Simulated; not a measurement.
# Cd: shear stress against shear

Cd (hcp, P6_3/mmc, 20.956 Å³/atom at rest, c along z) under an engineering shear γ in the xz plane. PBEsol in a plane-wave DFT program (PAW, default set), 420 eV, 22×22×11 Γ-centred mesh, Fermi-Dirac smearing 0.10 eV; ions are relaxed within the symmetry of each cell. Stress is positive for a compressed cell.

Here s stands for strain and y for shear stress.

| strain (%) | shear stress (GPa) |
|---|---|
| 0.00 | 0.00 |
| 0.58 | -0.09 |
| 1.14 | -0.18 |
| 1.72 | -0.26 |
| 4.00 | ? |

**Question.** Using a straight line, estimate the missing y at s = 4.00 from the other rows, showing the fit.

**Answer.** Means: s 0.86000, y -0.133. About the means, the sum of products is -0.24880 and the sum of squares of s is 1.6360; the slope is their ratio. Least squares gives y = -0.002 - 0.1521·s. Residuals (row less fit): 0.002, 0.000, -0.005, 0.004; standard error 0.004 (degrees of freedom: 2). The slope gives the elastic constant C44 = 15.2 ± 0.3 GPa. At the withheld row, y = -0.002 - 0.1521 × 4.00 = -0.610 GPa. The calculation gives -0.57 GPa, 0.040 GPa above the prediction (7.0 % of the range of y in the table). The row lies outside the fitted rows, so this is an extrapolation. The fitted rows scatter only by rounding.

One order more, fitted to all 8 runs of the series, follows each within 0.01, so the miss is the next term of a smooth law. In a metal these values are sensitive to mesh and smearing; energies are taken to zero smearing, stresses follow the free energy. Rows are the converged runs of the series near zero and its far end; series whose fitted rows scatter by over a few per cent of the range, as at a crossing or softening among them, aren't shown in this form. Most that stay on the fit to the last digits aren't either.
